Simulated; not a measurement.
Start from HgF₂ in the fluorite structure (space group Fm-3m, No. 225).

```yaml
crystal:
  lattice:
    - [0.00000, 2.76938, 2.76938]
    - [2.76938, 0.00000, 2.76938]
    - [2.76938, 2.76938, 0.00000]
  atoms:
    - { symbol: Hg, position: [0.00000, 0.00000, 0.00000] }
    - { symbol: F, position: [0.25000, 0.25000, 0.25000] }
    - { symbol: F, position: [0.75000, 0.75000, 0.75000] }
```

Cartesian axes are those of the cell as printed.

Method: DFT with PBEsol, PAW potentials and a 420 eV plane-wave cutoff, no SOC.

Now apply this change: the cell is stretched by 1.50 % along z with no lateral relaxation, atoms relaxed at fixed cell.

Predict the stress tensor and what it implies for the stiffness.

Stress of the strained cell less that of the base (GPa, compression positive):
```
  -1.08    0.00    0.00
   0.00   -1.08    0.00
   0.00    0.00   -2.22
```

Then −Δσ_ii/ε with ε = 0.0150 gives secant stiffness values (nonlinear terms included at this strain): C33 ≈ 148 GPa, C13 ≈ 72 GPa and C23 ≈ 72 GPa.

Whether these cells are dynamically stable was not tested.
